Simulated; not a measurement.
Structures of equal composition on the (000-1) surface of wurtzite GaN (N plane on top): 2x2 In adatom at H3; 2x2 In adatom at T4. The slabs share one bottom face, and each structure is named by its start. These are constructed structures in small cells; real faces may alloy, dewet or reconstruct in larger ones, and not all known structures of the face are among them. Slabs of about 14 Å, Fermi-Dirac smearing of 0.025 eV. Bottom of the slabs: H caps on three of every four sites, the fourth bare; gaps are those of the whole slab, not of the top face alone. Relaxed from the named starts with such symmetry as they have, on meshes of like density; energies extrapolated to zero smearing; spin only where a row says so; no spin-orbit coupling, no U. Brackets mark spin-polarised runs, whose order is one that fits the cell. Where a second, spin-polarised start was run, the lower counts.

Level of theory: PBE (plane waves to 420 eV, PAW).

**Question.** Order them by energy per 1x1 cell (lowest first) at the level PBE.

**Answer.** 2x2 In adatom at H3 (0.000 eV, gap 0.26 eV on the mesh), 2x2 In adatom at T4 (0.126 eV, a narrow gap of 0.18 eV by band count)
